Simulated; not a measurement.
```
CELL_PARAMETERS angstrom
      0.01604     6.02920     6.02920
      6.04524     0.00000     6.04524
      6.04524     6.04524     0.00000
ATOMIC_POSITIONS crystal
  Zn 0.99727 0.00091 0.00091
  Cd 0.99880 0.00219 0.49950
  Cd 0.99880 0.49950 0.00219
  Cd 0.99880 0.49950 0.49950
  Mg 0.50246 0.99943 0.99943
  Mg 0.50246 0.99943 0.49868
  Mg 0.50246 0.49868 0.99943
  Mg 0.50374 0.49875 0.49875
  Se 0.12708 0.11636 0.11636
  Se 0.12708 0.11636 0.64021
  Se 0.12708 0.64021 0.11636
  Se 0.13388 0.62204 0.62204
  Se 0.63352 0.12216 0.12216
  Se 0.61553 0.12823 0.62812
  Se 0.61553 0.62812 0.12823
  Se 0.61553 0.62812 0.62812
```

The mixing enthalpy is taken against the end members in the zinc blende type (which need not be the stable form of CdSe and MgSe), relaxed in the same cell and mesh.

Values marked by level come from PBE (plane waves to 420 eV, PAW); HSE06 (plane waves to 420 eV, PAW). Geometries and values that name no level are of the first. No spin–orbit coupling; PBE gaps are too small against experiment. Its k-point mesh 4×4×4, Fermi–Dirac width 0.01 eV. HSE06 ran on meshes of its own (3×3×3); its edges and gaps are taken over the mesh and over extra points off it, mostly where PBE has its edges.

Give the composition and order of this alloy cell, and its volume, bond lengths, mixing enthalpy and gap.

A 16-atom cell of (Zn,Cd,Mg)Se started in the zinc blende structure, site fractions Zn 0.125, Cd 0.375, Mg 0.500, short-range order -0.05 among the nearest mixed sites (0 is random, a negative value favours unlike neighbours), space group R3m at the end, an ordered arrangement that its symmetry holds.
The volume per atom is 27.51 Å³. The Mg–Se bonds (within 1.22 times the sum of covalent radii) comes out as 2.600 Å on average, from 2.572 to 2.627 (16). The Cd–Se bonds (within 1.22 times the sum of covalent radii) is 2.667 Å on average, from 2.653 to 2.676 (12) and the Se–Zn bonds (within 1.22 times the sum of covalent radii) is 2.520 Å on average, from 2.518 to 2.529 (4). The mixing enthalpy per site of the mixed sublattice is 17 meV and the departure of the mean lattice parameter from Vegard's line is under 0.15 %, inside the noise of the relaxations. The PBE gap over the mesh and listed points off it comes out as 1.31 eV and the HSE06 gap (3×3×3 mesh) comes out as 2.26 eV.
